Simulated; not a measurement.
Results of r²SCAN (PAW) for HgS (model structure, started from the cinnabar type, P3₂21, No. 154, 6 atoms in the cell).

Run with plane-wave cutoff 560 eV, 12×12×4 k mesh (along the axes of the cell as run), Fermi–Dirac smearing 0.01 eV, scalar-relativistic PAW data made under PBE.

Cell (relaxed at this level):

```xyz
6
Lattice="4.2692 0.0000 0.0000 -2.1346 3.6972 0.0000 0.0000 0.0000 9.6391" Properties=species:S:1:pos:R:3 pbc="T T T"
Hg     3.1842     0.0000     6.4261
Hg    -1.5921     2.7576     3.2130
Hg     0.5425     0.9396     0.0000
S      2.0133     0.0000     1.6065
S     -1.0067     1.7436     8.0326
S      1.1279     1.9536     4.8196
```

Question: Predict the band gap and bulk modulus B0.

Answer: 
* **band gap**: 1.92 eV (on the SCF k mesh)
* **bulk modulus B0**: 16.8 GPa

Note: the bulk modulus is −V dP/dV from two relaxed cells at ±2 % in volume.

Spin–orbit coupling is not included.

Computing time: very roughly 8 core-minutes.

A model structure was made by putting elements into a prototype or built by hand; here it ended with the formula and space group of a phase in our tables.
